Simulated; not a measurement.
For zinc-blende BaTe (model structure), r²SCAN (plane waves, PAW) gives:

| Item | Value |
|---|---|
| lattice parameter a | 7.820 Å |
| enthalpy of formation | -1.792 eV/atom |

Q: What does HSE06 (plane waves, PAW) give for the same quantities?

A: 
- lattice constant a: 7.814 Å (shrinks by 0.1 %)
- formation enthalpy: -1.761 eV/atom (moves by +0.031 eV/atom)

Changes are worked out from the printed values.

Unless a cell is named, each level is at its own relaxed cell (r²SCAN 59.78, HSE06 59.63 Å³/atom).

Levels without +SOC leave out spin–orbit coupling, which shifts energies and cells of such heavy elements.

Caveats: exact exchange on metals is sensitive to the k mesh and can open a false gap (HSE06). The program's density-functional and Hartree–Fock values are scalar-relativistic unless marked +SOC, with PAW data made under PBE.

A model structure was made by putting elements into a prototype or built by hand; it is no filed structure, need not be a known phase, and can be a saddle point held by its symmetry.
